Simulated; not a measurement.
# How far PBE and r2SCAN part for Li, x(Na) = 0.25, 4 atoms, Immm

The parent structure is Li in the bcc (W type) structure (space group Im-3m, No. 229; a = 3.435 Å).

(Cell as relaxed with PBE.)

Levels (PAW): PBE (420 eV, without spin-orbit coupling); r2SCAN (500 eV, no spin-orbit coupling).

Each level relaxes its own structure.

```json
[
 {"base": "volume per atom", "PBE": "20.27 Å³", "r2SCAN": "21.03 Å³"},
 {"base": "lattice parameter a", "PBE": "343.5 pm", "r2SCAN": "347.7 pm"},
 {"base": "band gap", "PBE": "zero", "r2SCAN": "zero"}
]
```

Perturbation: Na replaces 25.0 % of the Li, ordered in a cell of 4 atoms (starting symmetry Immm) and fully relaxed.

| quantity | PBE | r2SCAN |
|---|---|---|
| deviation of the volume from the linear (Vegard-type) interpolation | -0.4 % | ___ |
| shortest interatomic distance | 306.7 pm | ___ |

**Question.** Given the PBE results, estimate those of r2SCAN.

**Answer.** 
- deviation of the volume from the linear (Vegard-type) interpolation, r2SCAN: -0.2 %
- shortest interatomic distance, r2SCAN: 310.3 pm

PBE's deviation of the volume from the linear lies 0.15 % below r2SCAN's; PBE's shortest interatomic distance lies 3.6 pm below r2SCAN's (1.2 %). Neither level is exact; r2SCAN is the comparison here, not a measurement.

These are small ordered cells, not random alloys; other orderings at the same x differ. Whether these cells are dynamically stable was not tested.
